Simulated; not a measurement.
**KNbO3, pressure series**

Take KNbO3 (space group P4mm, No. 99) as the base.

KNbO$_{3}$ is modelled in the tetragonal space group P4mm (No. 99), Pearson symbol tP5. Cell: a = b = 3.992 Å, c = 4.229 Å, α = β = γ = 90.00°. Nb on 1b has 1 O at 1.832 Å and 4 O at 2.008 Å and 1 O at 2.396 Å (octahedral). K on 1a has 8 O at 2.803–2.830 Å and 4 O at 3.016 Å. O1 on 1b sees 1 Nb at 1.832 Å and 1 Nb at 2.396 Å and 4 K at 2.830 Å (octahedral). O2 on 2c sees 2 Nb at 2.008 Å and 2 K at 2.803 Å and 2 K at 3.016 Å (octahedral). (Neighbours: up to the widest gap in distance over summed covalent radii, below 1.35, at either atom; cation-cation and far metal-metal contacts left out.)

Cell and atoms are relaxed at each pressure.

Method: PBE (PAW, no SOC), earlier PAW set.

Candidates:
(a) pressure 4.5 GPa
(b) pressure 15 GPa
(c) pressure 2.1 GPa

For the base:

Width of the top valence band: 1.50 eV

Problem. Order them by width of the top valence band, highest first.

Solution. (c) pressure 2.1 GPa (1.39 eV), (a) pressure 4.5 GPa (1.32 eV), (b) pressure 15 GPa (1.20 eV)

Load acts through the strain it causes; cell and atoms are relaxed under it. Stability against distortions was not tested. Competing high-pressure phases were not computed. This is not the structure that KNbO3 has at room temperature and ambient pressure.
